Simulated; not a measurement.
Start of a relaxation of (CdS)4/(CdSe)5 zinc blende (111) superlattice on CdSe (CdS and CdSe held in this type, which need not be the stable form):

```xyz
18
Lattice="4.3813 0.0000 0.0000 -2.1906 3.7943 0.0000 0.0000 0.0000 31.1373" Properties=species:S:1:pos:R:3 pbc="T T T"
Cd     0.0000     0.0000     0.0000
S      0.0000     0.0000     2.4846
Cd     0.0000     2.5295     3.3128
S      0.0000     2.5295     5.7974
Cd     2.1906     1.2648     6.6256
S      2.1906     1.2648     9.1102
Cd     0.0000     0.0000     9.9384
S      0.0000     0.0000    12.4230
Cd     0.0000     2.5295    13.2512
Se     0.0000     2.5295    15.9341
Cd     2.1906     1.2648    16.8284
Se     2.1906     1.2648    19.5113
Cd     0.0000     0.0000    20.4056
Se     0.0000     0.0000    23.0885
Cd     0.0000     2.5295    23.9828
Se     0.0000     2.5295    26.6657
Cd     2.1906     1.2648    27.5600
Se     2.1906     1.2648    30.2429
```

Calculation: PBE (plane waves to 420 eV, PAW). No spin–orbit coupling. Its k-point mesh 6×6×1, Fermi–Dirac width 0.01 eV.

Held fixed: cell quantities a, b, angles; free forces relaxed under 0.02 eV/Å.

**Question.** What does it relax into, and how much energy is released?

**Answer.** The energy falls by 0.102 eV, and the end has space group P3m1, which the start had and the run cannot lower.

```xyz
18
Lattice="4.3813 0.0000 0.0000 -2.1906 3.7943 0.0000 0.0000 0.0000 31.1078" Properties=species:S:1:pos:R:3 pbc="T T T"
Cd     0.0000     0.0000    -0.0076
S      0.0000     0.0000     2.5619
Cd     0.0000     2.5295     3.2962
S      0.0000     2.5295     5.8673
Cd     2.1906     1.2648     6.5999
S      2.1906     1.2648     9.1713
Cd     0.0000     0.0000     9.9040
S      0.0000     0.0000    12.4758
Cd     0.0000     2.5295    13.2053
Se     0.0000     2.5295    15.8909
Cd     2.1906     1.2648    16.7851
Se     2.1906     1.2648    19.4680
Cd     0.0000     0.0000    20.3640
Se     0.0000     0.0000    23.0460
Cd     0.0000     2.5295    23.9409
Se     0.0000     2.5295    26.6228
Cd     2.1906     1.2648    27.5177
Se     2.1906     1.2648    30.2003
```
